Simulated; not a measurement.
Adsorption energy and surface dipole of H on the 1x1 (001) (indexed on the two-atom tetragonal cell) surface of TiAl (cut with top plane Al), one in a 2x2 cell, started at the site 'top Al', worked from the runs' numbers; total energies count from the potentials' own zero.

The numbers are results of RPBE, at the PBE geometry (plane waves to 420 eV, PAW), not measurements.

Set-up: 21 atoms, 7.9 Å thick at the start under the adsorbate (thin: gaps and levels are the slab's own); mesh 5x5x1; 0.1 eV smearing; dipole correction on; single point; on the structure that PBE left under its start's symmetry; no spin, no spin-orbit, no U, no dispersion correction. At the end it is bonded to Al. In PBE it is, or lies within 0.03 eV of, the lowest of the starts that converged.

| quantity | value |
|---|---|
| slab with the adsorbate | -26535.471 eV |
| clean slab, same cell and mesh | -26519.245 eV |
| reference, ½ H2(g) | -16.036 eV |
| area of the cell | 31.93 Å² |
| change of the step from the bottom to the top vacuum level | 0.401 eV |

What is the adsorption energy against this reference?

E(slab + adsorbate) − E(slab) − E(reference) = -0.19 eV, so in this state the adsorbate is more stable than in the reference, at a coverage of 3.13 a nm².

What dipole does adsorption add to the slab along the outward normal (Helmholtz relation, ε₀ = 0.005526 e/(V·Å))?

p = −ε₀·A·ΔV = -0.071 e·Å = -0.34 D; its negative end points to the vacuum, which raises the vacuum level.
